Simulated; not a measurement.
A 53-atom cell of Co vacancy in CoAl (Pm-3m), charge 0, off equilibrium (a step of a relaxation). Method: PBE, PAW (plane waves to 420 eV). 4×4×4 shifted k-points, no spin polarisation. The relaxation began from host sites. No random moves were made, so the site's symmetry is held.

```
53
Lattice="8.556 0.000 0.000 0.000 8.556 0.000 0.000 0.000 8.556" Properties=species:S:1:pos:R:3 pbc="T T T"
Al     0.000     0.000     0.000
Al     0.000     0.000     2.852
Co     1.426     1.426     4.278
Al     0.000     0.000     5.704
Co     1.426     1.426     7.130
Al     0.000     2.852     0.000
Co     1.426     4.278     1.426
Al     0.000     2.852     2.852
Co     1.426     4.278     4.278
Al     0.000     2.852     5.704
Co     1.426     4.278     7.130
Al     0.000     5.704     0.000
Co     1.426     7.130     1.426
Al     0.000     5.704     2.852
Co     1.426     7.130     4.278
Al     0.000     5.704     5.704
Co     1.426     7.130     7.130
Al     2.852     0.000     0.000
Co     4.278     1.426     1.426
Al     2.852     0.000     2.852
Co     4.278     1.426     4.278
Al     2.852     0.000     5.704
Co     4.278     1.426     7.130
Al     2.852     2.852     0.000
Co     4.278     4.278     1.426
Al     2.852     2.852     2.852
Co     4.278     4.278     4.278
Al     2.852     2.852     5.704
Co     4.278     4.278     7.130
Al     2.852     5.704     0.000
Co     4.278     7.130     1.426
Al     2.852     5.704     2.852
Co     4.278     7.130     4.278
Al     2.852     5.704     5.704
Co     4.278     7.130     7.130
Al     5.704     0.000     0.000
Co     7.130     1.426     1.426
Al     5.704     0.000     2.852
Co     7.130     1.426     4.278
Al     5.704     0.000     5.704
Co     7.130     1.426     7.130
Al     5.704     2.852     0.000
Co     7.130     4.278     1.426
Al     5.704     2.852     2.852
Co     7.130     4.278     4.278
Al     5.704     2.852     5.704
Co     7.130     4.278     7.130
Al     5.704     5.704     0.000
Co     7.130     7.130     1.426
Al     5.704     5.704     2.852
Co     7.130     7.130     4.278
Al     5.704     5.704     5.704
Co     7.130     7.130     7.130
```

Problem. Which atoms (counted from 1) feel the largest forces, and how much energy is released by the end of this relaxation?

Solution. 
```
atom     Fx     Fy     Fz  size (eV/Å)
----  -----  -----  -----  -----------
Al1    0.29   0.29   0.29         0.50
Al2    0.29   0.29  -0.29         0.50
Al8    0.29  -0.29  -0.29         0.50
Al6    0.29  -0.29   0.29         0.50
Al26  -0.29  -0.29  -0.29         0.50
Al24  -0.29  -0.29   0.29         0.50
Al20  -0.29   0.29  -0.29         0.50
Al18  -0.29   0.29   0.29         0.50
```
Relaxation lowers the energy by 0.19 eV.
